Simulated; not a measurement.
SiC (zinc blende, 3C), cut as [111] wire, round, 0.82 nm across, 3 periods a cell, H-ended. Cell contents Si57C57H90; atoms relaxed. Basis: localised support functions (accuracy medium) on a full density matrix. k-points: zone centre alone; occupations: fixed; spin polarisation not allowed. Scalar-relativistic, no spin-orbit coupling.

 The period along the axis is held at the bulk value.

Task: Estimate the electronic structure (gap or metallic character, levels against vacuum) that PBE, support functions at accuracy medium on the grid of 420 eV returns for this input.

Result: 
electronic character: not metallic
gap at the zone centre of the supercell (an upper bound where the edges lie off it): 3.23 eV
depth of the highest filled level under the vacuum level: 5.55 eV
depth of the lowest empty level under the vacuum level: 2.32 eV
weight of the highest filled level on the ending: 0.09
weight of the lowest empty level on the ending: 0.28
change of bonding against the cut: none
number of neighbours within 2.251 Å (ending not counted): 2 for 18 atoms, 3 for 54 atoms, 4 for 42 atoms
mean C-Si distance (least to greatest): 1.890 Å (1.874 to 1.907)
